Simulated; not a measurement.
```xyz
28
Lattice="3.0074 0.0003 -0.0711 0.0014 3.0067 0.0809 0.7605 2.1148 31.7718" Properties=species:S:1:pos:R:3 pbc="T T T"
Mg     2.5666     3.1273     3.5477
Mg     1.0116     1.6826     1.4239
Mg     2.6684     3.0092     7.8033
Mg     1.1130     1.5642     5.6713
Mg     2.7699     2.8896    12.0573
Mg     1.2149     1.4465     9.9264
Mg     2.8716     2.7720    16.3064
Mg     1.3165     1.3276    14.1828
O      1.0623     1.6238     3.5451
O      2.5155     3.1869     1.4068
O      1.1640     1.5056     7.7978
O      2.6174     3.0678     5.6755
O      1.2655     1.3861    12.0525
O      2.7193     2.9501     9.9303
O      1.3678     1.2675    16.3211
O      2.8208     2.8313    14.1829
N      1.4832     4.1404    21.1741
N      2.9221     2.7121    18.4165
N      1.6128     3.9839    26.5285
N      3.0311     2.5845    22.9742
N      1.7215     3.8567    31.0856
N      3.1606     2.4280    28.3278
Ta     2.9785     2.6461    20.7770
Ta     1.4272     4.2060    18.8353
Ta     3.1024     2.4960    25.8845
Ta     1.5415     4.0724    23.6182
Ta     3.2165     2.3627    30.6677
Ta     1.6652     3.9224    28.7260
```

The first 16 atoms are the substrate (MgO-rs), the rest the film (TaN-rs).

The numbers are results of PBE (plane waves to 420 eV, PAW), not measurements. No spin–orbit coupling; the runs are not spin-polarised; PBE gaps are too small against experiment. Its k-point mesh 10×10×1, Fermi–Dirac width 0.05 eV.

Problem. Describe the bonding at the interfaces and give the barriers.

Solution. A periodic stack without vacuum, rock-salt TaN (0 0 1) on rock-salt MgO (0 0 1) (film strained to the substrate and strongly buckled on relaxation, with N and Ta of each layer at different heights, so no longer ideal rock salt; faces as cut): substrate slab Mg8O8, film N6Ta6, surface cells [[1, 0], [1, 1]] and [[1, 0], [1, 1]], film strained by -3.7 and -3.7 %, faces MgO/MgO and NTa/NTa as cut (like faces can put a slab off its formula).
```
Property                                                                                   Result
--------------------------------------------------------------------------------  ---------------
interface area                                                                             9.0 Å²
period                                                                                    31.71 Å
gaps between the outermost planes at the two interfaces                           2.09 and 2.09 Å
Mg–Ta contacts across the interfaces within 1.22 times the sum of covalent radii   8, mean 3.25 Å
Mg–N contacts across the interfaces within 1.22 times the sum of covalent radii    2, mean 2.11 Å
O–Ta contacts across the interfaces within 1.22 times the sum of covalent radii    2, mean 2.43 Å
hole barrier (PBE)                                                                        3.90 eV
electron barrier (PBE)                                                                    0.56 eV
```
